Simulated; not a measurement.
Given:

End structure of O on the 1x1 (110) surface of zinc-blende GaAs (cut with top plane As + Ga), one in a 2x1 cell, started at the site 'top As':

```xyz
21
Lattice="8.1256 0.0000 0.0000 0.0000 5.7457 0.0000 0.0000 0.0000 27.5000" Properties=species:S:1:pos:R:3 pbc="T T T"
As     0.0000     4.3789     9.4555
As     4.0628     4.3789     9.4555
Ga     2.0314     3.1768    10.1415
Ga     6.0942     3.1768    10.1415
As     2.0314     1.3033    11.7237
As     6.0942     1.3033    11.7237
Ga     0.0000    -0.1442    11.6457
Ga     4.0628    -0.1442    11.6457
As     0.0000     4.1985    13.7142
As     4.0628     4.2291    13.7606
Ga     2.0473     2.7608    13.7581
Ga     6.0783     2.7608    13.7581
As     2.0395     1.3111    15.7942
As     6.0861     1.3111    15.7942
Ga     0.0000    -0.1353    15.7677
Ga     4.0628    -0.1746    15.8939
As     0.0000     4.2985    17.9188
As     4.0628     4.4345    18.1632
Ga     2.1415     3.0898    17.4974
Ga     5.9841     3.0898    17.4974
O      0.0000     5.4853    19.1059
```

Set-up: 21 atoms, 8.6 Å thick at the start under the adsorbate (thin: gaps and levels are the slab's own); mesh 3x4x1; 0.01 eV smearing; dipole correction on; 8 atoms held, the rest relaxed; held to the start's symmetry, so lower structures may exist; spin-polarised, no spin-orbit, no U, no dispersion correction. The starting moment vanished. At the end it is bonded to As. In PBE it is, or lies within 0.03 eV of, the lowest of the starts that converged.

A negative adsorption energy means that the adsorbate is more stable on the surface than in its reference.

### Question
Give the adsorption energy against ½ O2(g) at the level the program with PBE.

### Answer
-0.55 eV

### Question
What change of the step from the bottom to the top vacuum level, against the clean slab does PBE give?

### Answer
1.08 eV
